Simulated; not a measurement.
**P6_3/mmc Hf2BS: response to strain**

Base system: Hf₂BS (space group P6_3/mmc, No. 194; the known MAX phase boride usually written Hf₂SB).

```
Hf2BS
1.0
    3.44473     0.00000     0.00000
   -1.72236     2.98322     0.00000
    0.00000     0.00000    12.00570
Hf B S
4 2 2
Cartesian
  0.00000   1.98882   4.74456
  1.72236   0.99441   7.26114
  1.72236   0.99441  10.74741
  0.00000   1.98882   1.25829
  0.00000   0.00000   6.00285
  0.00000   0.00000   0.00000
  1.72236   0.99441   3.00142
  0.00000   1.98882   9.00427
```

Cartesian axes are those of the cell as printed.

Strains are applied to the cell and any free atomic positions relax; under biaxial strain the out-of-plane vector relaxes too.

The values are results of DFT with PBEsol, PAW potentials and a 420 eV plane-wave cutoff, spin-orbit coupling left out, not measurements.

Notes on the quantities. pressure: mean of the normal stresses, compression positive.

| variant | pressure | shortest interatomic distance |
|---|---|---|
| base | 0.0 GPa | 2.353 Å |
| biaxial strain −0.22 %, plane normal [001], relaxed out of plane | 0.5 GPa | 2.351 Å |
| biaxial strain +0.91 %, plane normal [001], relaxed out of plane | -1.9 GPa | 2.365 Å |
| isotropic strain −1.23 % | 6.4 GPa | 2.329 Å |
| uniaxial strain ε_zz = −3.32 % | 6.2 GPa | 2.338 Å |

Without a gap, meshes like the base's 16×16×4 leave anisotropic stresses uncertain by several tenths of a GPa, and small strain energies with them. Stability against distortions was not tested. The final runs are not spin-polarised.
